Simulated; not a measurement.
Start of a relaxation of (ZnS)5/(ZnSe)11 zinc blende (110) superlattice on ZnSe:

```yaml
crystal:
  lattice:
    - [4.05397, 0.00000, 0.00000]
    - [0.00000, 5.73216, 0.00000]
    - [0.00000, 0.00000, 31.56127]
  atoms:
    - { symbol: Zn, position: [0.00000, 0.00000, 0.00000] }
    - { symbol: S, position: [0.50000, 0.25000, 0.00000] }
    - { symbol: Zn, position: [0.50000, 0.50000, 0.05871] }
    - { symbol: S, position: [0.00000, 0.75000, 0.05871] }
    - { symbol: Zn, position: [0.00000, 0.00000, 0.11742] }
    - { symbol: S, position: [0.50000, 0.25000, 0.11742] }
    - { symbol: Zn, position: [0.50000, 0.50000, 0.17612] }
    - { symbol: S, position: [0.00000, 0.75000, 0.17612] }
    - { symbol: Zn, position: [0.00000, 0.00000, 0.23483] }
    - { symbol: S, position: [0.50000, 0.25000, 0.23483] }
    - { symbol: Zn, position: [0.50000, 0.50000, 0.29630] }
    - { symbol: Se, position: [0.00000, 0.75000, 0.29630] }
    - { symbol: Zn, position: [0.00000, 0.00000, 0.36052] }
    - { symbol: Se, position: [0.50000, 0.25000, 0.36052] }
    - { symbol: Zn, position: [0.50000, 0.50000, 0.42474] }
    - { symbol: Se, position: [0.00000, 0.75000, 0.42474] }
    - { symbol: Zn, position: [0.00000, 0.00000, 0.48897] }
    - { symbol: Se, position: [0.50000, 0.25000, 0.48897] }
    - { symbol: Zn, position: [0.50000, 0.50000, 0.55319] }
    - { symbol: Se, position: [0.00000, 0.75000, 0.55319] }
    - { symbol: Zn, position: [0.00000, 0.00000, 0.61742] }
    - { symbol: Se, position: [0.50000, 0.25000, 0.61742] }
    - { symbol: Zn, position: [0.50000, 0.50000, 0.68164] }
    - { symbol: Se, position: [0.00000, 0.75000, 0.68164] }
    - { symbol: Zn, position: [0.00000, 0.00000, 0.74586] }
    - { symbol: Se, position: [0.50000, 0.25000, 0.74586] }
    - { symbol: Zn, position: [0.50000, 0.50000, 0.81009] }
    - { symbol: Se, position: [0.00000, 0.75000, 0.81009] }
    - { symbol: Zn, position: [0.00000, 0.00000, 0.87431] }
    - { symbol: Se, position: [0.50000, 0.25000, 0.87431] }
    - { symbol: Zn, position: [0.50000, 0.50000, 0.93853] }
    - { symbol: Se, position: [0.00000, 0.75000, 0.93853] }
```

Calculation: PBE (plane waves to 420 eV, PAW). Spin–orbit coupling is left out. Its k-point mesh 6×4×1, Fermi–Dirac width 0.01 eV.

Held fixed: cell quantities a, b, angles; free forces relaxed under 0.02 eV/Å.

**Question.** What does it relax into, and how much energy is released?

**Answer.** The energy falls by 0.099 eV, and the end has space group Pmm2, which the start had and the run cannot lower.

```yaml
crystal:
  lattice:
    - [4.05397, 0.00000, 0.00000]
    - [0.00000, 5.73216, 0.00000]
    - [0.00000, 0.00000, 31.61949]
  atoms:
    - { symbol: Zn, position: [0.00000, 0.01385, 0.00012] }
    - { symbol: S, position: [0.50000, 0.24900, 0.99953] }
    - { symbol: Zn, position: [0.50000, 0.51164, 0.05826] }
    - { symbol: S, position: [0.00000, 0.75101, 0.05851] }
    - { symbol: Zn, position: [0.00000, 0.01101, 0.11742] }
    - { symbol: S, position: [0.50000, 0.25146, 0.11742] }
    - { symbol: Zn, position: [0.50000, 0.51164, 0.17657] }
    - { symbol: S, position: [0.00000, 0.75101, 0.17632] }
    - { symbol: Zn, position: [0.00000, 0.01385, 0.23471] }
    - { symbol: S, position: [0.50000, 0.24900, 0.23530] }
    - { symbol: Zn, position: [0.50000, 0.49385, 0.29587] }
    - { symbol: Se, position: [0.00000, 0.74825, 0.29701] }
    - { symbol: Zn, position: [0.00000, 0.99653, 0.36128] }
    - { symbol: Se, position: [0.50000, 0.24760, 0.36072] }
    - { symbol: Zn, position: [0.50000, 0.49706, 0.42493] }
    - { symbol: Se, position: [0.00000, 0.74702, 0.42528] }
    - { symbol: Zn, position: [0.00000, 0.99758, 0.48929] }
    - { symbol: Se, position: [0.50000, 0.24756, 0.48915] }
    - { symbol: Zn, position: [0.50000, 0.49757, 0.55327] }
    - { symbol: Se, position: [0.00000, 0.74756, 0.55334] }
    - { symbol: Zn, position: [0.00000, 0.99768, 0.61742] }
    - { symbol: Se, position: [0.50000, 0.24768, 0.61742] }
    - { symbol: Zn, position: [0.50000, 0.49757, 0.68156] }
    - { symbol: Se, position: [0.00000, 0.74756, 0.68149] }
    - { symbol: Zn, position: [0.00000, 0.99758, 0.74555] }
    - { symbol: Se, position: [0.50000, 0.24756, 0.74568] }
    - { symbol: Zn, position: [0.50000, 0.49706, 0.80991] }
    - { symbol: Se, position: [0.00000, 0.74702, 0.80955] }
    - { symbol: Zn, position: [0.00000, 0.99653, 0.87355] }
    - { symbol: Se, position: [0.50000, 0.24760, 0.87411] }
    - { symbol: Zn, position: [0.50000, 0.49385, 0.93896] }
    - { symbol: Se, position: [0.00000, 0.74825, 0.93782] }
```
